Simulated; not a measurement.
Consider this model of amorphous Si71 on silicon (001). Atoms 1 to 63 are the crystal's; the lateral cell is the crystal's, and c was relaxed.

```yaml
crystal:
  lattice:
    - [11.60360, 0.00000, 0.00000]
    - [0.00000, 11.60360, 0.00000]
    - [0.00000, 0.00000, 21.90787]
  atoms:
    - { symbol: Si, position: [0.00815, 0.00548, 0.01503] }
    - { symbol: Si, position: [0.00775, 0.33764, 0.00894] }
    - { symbol: Si, position: [0.00851, 0.66684, 0.01987] }
    - { symbol: Si, position: [0.33683, 0.99218, 0.00931] }
    - { symbol: Si, position: [0.33476, 0.33273, 0.01712] }
    - { symbol: Si, position: [0.33723, 0.67507, 0.01977] }
    - { symbol: Si, position: [0.67049, 0.98793, 0.01079] }
    - { symbol: Si, position: [0.67377, 0.34064, 0.01080] }
    - { symbol: Si, position: [0.67359, 0.66893, 0.01337] }
    - { symbol: Si, position: [0.00532, 0.17303, 0.07446] }
    - { symbol: Si, position: [0.00642, 0.49758, 0.07727] }
    - { symbol: Si, position: [0.00937, 0.83817, 0.07769] }
    - { symbol: Si, position: [0.34232, 0.16048, 0.07270] }
    - { symbol: Si, position: [0.33481, 0.50137, 0.07712] }
    - { symbol: Si, position: [0.33363, 0.83873, 0.08034] }
    - { symbol: Si, position: [0.67019, 0.16528, 0.06877] }
    - { symbol: Si, position: [0.67572, 0.50183, 0.07541] }
    - { symbol: Si, position: [0.67761, 0.83190, 0.07811] }
    - { symbol: Si, position: [0.17453, 0.16685, 0.13531] }
    - { symbol: Si, position: [0.17127, 0.50042, 0.13951] }
    - { symbol: Si, position: [0.17072, 0.83449, 0.14208] }
    - { symbol: Si, position: [0.50833, 0.16660, 0.13464] }
    - { symbol: Si, position: [0.50716, 0.50038, 0.13541] }
    - { symbol: Si, position: [0.50688, 0.83889, 0.13667] }
    - { symbol: Si, position: [0.83580, 0.16789, 0.13457] }
    - { symbol: Si, position: [0.83993, 0.50038, 0.13931] }
    - { symbol: Si, position: [0.84329, 0.83589, 0.13949] }
    - { symbol: Si, position: [0.17818, 0.00351, 0.19988] }
    - { symbol: Si, position: [0.17469, 0.33231, 0.19890] }
    - { symbol: Si, position: [0.16877, 0.66515, 0.20135] }
    - { symbol: Si, position: [0.51448, 0.00410, 0.19937] }
    - { symbol: Si, position: [0.50753, 0.33312, 0.19754] }
    - { symbol: Si, position: [0.50463, 0.66965, 0.19498] }
    - { symbol: Si, position: [0.84397, 0.00393, 0.19986] }
    - { symbol: Si, position: [0.83697, 0.33123, 0.19987] }
    - { symbol: Si, position: [0.83963, 0.66906, 0.20032] }
    - { symbol: Si, position: [0.01320, 0.00389, 0.26093] }
    - { symbol: Si, position: [0.00699, 0.33094, 0.26052] }
    - { symbol: Si, position: [0.00328, 0.66499, 0.26347] }
    - { symbol: Si, position: [0.34769, 0.00613, 0.26042] }
    - { symbol: Si, position: [0.34144, 0.33846, 0.26016] }
    - { symbol: Si, position: [0.34071, 0.66814, 0.25755] }
    - { symbol: Si, position: [0.67944, 0.00010, 0.26334] }
    - { symbol: Si, position: [0.67061, 0.32954, 0.26273] }
    - { symbol: Si, position: [0.66757, 0.67033, 0.25817] }
    - { symbol: Si, position: [0.02460, 0.16763, 0.32412] }
    - { symbol: Si, position: [0.98910, 0.49567, 0.32354] }
    - { symbol: Si, position: [0.01396, 0.83618, 0.32182] }
    - { symbol: Si, position: [0.35477, 0.17428, 0.32257] }
    - { symbol: Si, position: [0.33045, 0.50703, 0.32201] }
    - { symbol: Si, position: [0.34739, 0.83415, 0.31770] }
    - { symbol: Si, position: [0.68590, 0.16258, 0.32782] }
    - { symbol: Si, position: [0.65479, 0.50358, 0.31771] }
    - { symbol: Si, position: [0.67294, 0.83122, 0.32502] }
    - { symbol: Si, position: [0.19346, 0.17753, 0.38739] }
    - { symbol: Si, position: [0.15805, 0.51594, 0.38038] }
    - { symbol: Si, position: [0.18576, 0.84495, 0.38035] }
    - { symbol: Si, position: [0.51720, 0.16077, 0.38837] }
    - { symbol: Si, position: [0.49493, 0.50121, 0.38595] }
    - { symbol: Si, position: [0.50263, 0.83025, 0.38769] }
    - { symbol: Si, position: [0.86283, 0.14957, 0.38535] }
    - { symbol: Si, position: [0.81355, 0.50142, 0.38140] }
    - { symbol: Si, position: [0.84676, 0.82195, 0.38145] }
    - { symbol: Si, position: [0.17336, 0.68292, 0.44321] }
    - { symbol: Si, position: [0.32524, 0.63426, 0.50958] }
    - { symbol: Si, position: [0.53994, 0.55664, 0.79365] }
    - { symbol: Si, position: [0.05310, 0.51636, 0.83634] }
    - { symbol: Si, position: [0.44391, 0.53364, 0.89044] }
    - { symbol: Si, position: [0.85866, 0.76648, 0.79036] }
    - { symbol: Si, position: [0.64395, 0.16601, 0.84906] }
    - { symbol: Si, position: [0.94107, 0.56400, 0.51842] }
    - { symbol: Si, position: [0.82151, 0.12511, 0.72761] }
    - { symbol: Si, position: [0.86642, 0.13526, 0.55748] }
    - { symbol: Si, position: [0.02750, 0.37756, 0.50235] }
    - { symbol: Si, position: [0.16728, 0.00398, 0.94603] }
    - { symbol: Si, position: [0.85538, 0.98056, 0.44299] }
    - { symbol: Si, position: [0.30991, 0.98466, 0.82119] }
    - { symbol: Si, position: [0.87400, 0.84807, 0.60875] }
    - { symbol: Si, position: [0.98292, 0.35612, 0.77703] }
    - { symbol: Si, position: [0.68995, 0.26785, 0.76408] }
    - { symbol: Si, position: [0.47103, 0.22318, 0.88905] }
    - { symbol: Si, position: [0.05291, 0.33892, 0.67543] }
    - { symbol: Si, position: [0.96854, 0.97100, 0.53505] }
    - { symbol: Si, position: [0.73561, 0.38973, 0.46175] }
    - { symbol: Si, position: [0.14129, 0.14961, 0.69827] }
    - { symbol: Si, position: [0.83217, 0.66100, 0.44307] }
    - { symbol: Si, position: [0.15332, 0.85256, 0.79294] }
    - { symbol: Si, position: [0.29681, 0.43054, 0.52542] }
    - { symbol: Si, position: [0.54623, 0.33424, 0.44249] }
    - { symbol: Si, position: [0.89898, 0.82991, 0.89398] }
    - { symbol: Si, position: [0.84286, 0.99402, 0.95246] }
    - { symbol: Si, position: [0.88208, 0.24164, 0.64523] }
    - { symbol: Si, position: [0.50337, 0.91933, 0.95756] }
    - { symbol: Si, position: [0.03596, 0.00475, 0.75133] }
    - { symbol: Si, position: [0.84750, 0.67022, 0.95555] }
    - { symbol: Si, position: [0.49105, 0.02333, 0.86642] }
    - { symbol: Si, position: [0.71455, 0.03283, 0.51368] }
    - { symbol: Si, position: [0.86649, 0.51413, 0.88789] }
    - { symbol: Si, position: [0.51635, 0.37692, 0.74190] }
    - { symbol: Si, position: [0.49775, 0.37041, 0.95877] }
    - { symbol: Si, position: [0.66979, 0.67679, 0.50902] }
    - { symbol: Si, position: [0.73999, 0.38675, 0.63692] }
    - { symbol: Si, position: [0.19049, 0.35666, 0.44145] }
    - { symbol: Si, position: [0.81816, 0.45431, 0.73210] }
    - { symbol: Si, position: [0.37838, 0.31577, 0.80974] }
    - { symbol: Si, position: [0.86523, 0.92120, 0.71292] }
    - { symbol: Si, position: [0.83864, 0.34035, 0.94615] }
    - { symbol: Si, position: [0.46745, 0.33389, 0.54033] }
    - { symbol: Si, position: [0.26006, 0.16437, 0.78427] }
    - { symbol: Si, position: [0.22472, 0.50762, 0.89700] }
    - { symbol: Si, position: [0.82475, 0.16095, 0.89439] }
    - { symbol: Si, position: [0.96635, 0.16408, 0.81729] }
    - { symbol: Si, position: [0.44405, 0.15706, 0.59559] }
    - { symbol: Si, position: [0.75368, 0.50656, 0.54916] }
    - { symbol: Si, position: [0.54495, 0.32237, 0.63953] }
    - { symbol: Si, position: [0.74409, 0.58504, 0.80418] }
    - { symbol: Si, position: [0.24040, 0.00537, 0.44098] }
    - { symbol: Si, position: [0.10714, 0.83232, 0.89769] }
    - { symbol: Si, position: [0.53017, 0.99687, 0.54597] }
    - { symbol: Si, position: [0.23623, 0.12826, 0.60145] }
    - { symbol: Si, position: [0.00081, 0.68036, 0.59863] }
    - { symbol: Si, position: [0.17042, 0.75567, 0.54710] }
    - { symbol: Si, position: [0.45174, 0.99663, 0.44532] }
    - { symbol: Si, position: [0.50005, 0.70153, 0.95775] }
    - { symbol: Si, position: [0.17980, 0.33295, 0.94704] }
    - { symbol: Si, position: [0.99711, 0.55403, 0.68402] }
    - { symbol: Si, position: [0.87734, 0.25698, 0.47462] }
    - { symbol: Si, position: [0.04096, 0.67558, 0.76777] }
    - { symbol: Si, position: [0.49755, 0.66402, 0.45266] }
    - { symbol: Si, position: [0.14955, 0.16853, 0.87822] }
    - { symbol: Si, position: [0.17208, 0.67051, 0.95626] }
    - { symbol: Si, position: [0.68540, 0.85186, 0.56298] }
    - { symbol: Si, position: [0.15585, 0.32266, 0.58088] }
    - { symbol: Si, position: [0.17020, 0.96612, 0.53913] }
```

Computed with PBE, scalar-relativistic without spin-orbit coupling (plane waves to 420 eV, PAW).

The film was packed at random, melted and quenched by ab initio MD while the crystal's atoms were held, annealed with the faces free, and all was then relaxed with DFT. The hot cell started wider than the set density and was brought back towards it in steps. It is a model cell: composition and starting density were chosen by hand. No dispersion term was used.

Neighbours within Si-Si 2.70 Å count as bonded.

Q: Which bonds join crystal and film, and how many per nm² of interface (two interfaces a cell)?

A: Si-Si: 36 (13.4 per nm²).

Q: Give the coordination and bond lengths of the film's atoms.

A: 
| Item | Result |
|---|---|
| Mean coordination of Si | 3.97 (4 with 3, 65 with 4, 2 with 5) |
| Mean Si-Si bond | 2.391 Å (spread 0.064 Å) |
| Bond angle at Si | mean 108.4°, spread 16.6° |
